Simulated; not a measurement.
Consider Mg$_{2}$Ge in the anti-fluorite structure (space group Fm-3m, No. 225; a = 6.4212 Å).

Perturbation: a hydrostatic pressure of 3 GPa.

Levels (PAW): PBE (420 eV, without spin-orbit coupling); HSE06+SOC (420 eV, noncollinear with spin-orbit coupling).

The geometry is relaxed with PBE.

PBE lowest conduction level above the VBM at special points: X 0.12 eV; U 0.74 eV; K 0.74 eV; Γ 1.25 eV
PBE valence-band top at Γ: 0.00, 0.00, 0.00 eV

Question: Predict the lowest conduction level above the VBM at special points and valence-band top at Γ from HSE06+SOC.

Answer: The lowest conduction level above the VBM at special points changes from X 0.12 eV; U 0.74 eV; K 0.74 eV; Γ 1.25 eV to X 0.42 eV; U 1.11 eV; K 1.11 eV; Γ 1.86 eV; the valence-band top at Γ (three highest Kramers pairs, from the VBM) becomes 0.00, 0.00, -0.21 eV (PBE: 0.00, 0.00, 0.00 eV). The threefold valence maximum splits by Δso ≈ 0.21 eV.

Single points use the geometry relaxed with PBE. The hybrid gap comes from the SCF mesh plus the semilocal run's edge points and a few special points and is an upper bound. The spin-orbit shifts are approximate. The levels and masses belong to the bands next to the band gap. Load acts through the strain it causes; cell and atoms are relaxed under it. Stability against distortions was not tested.
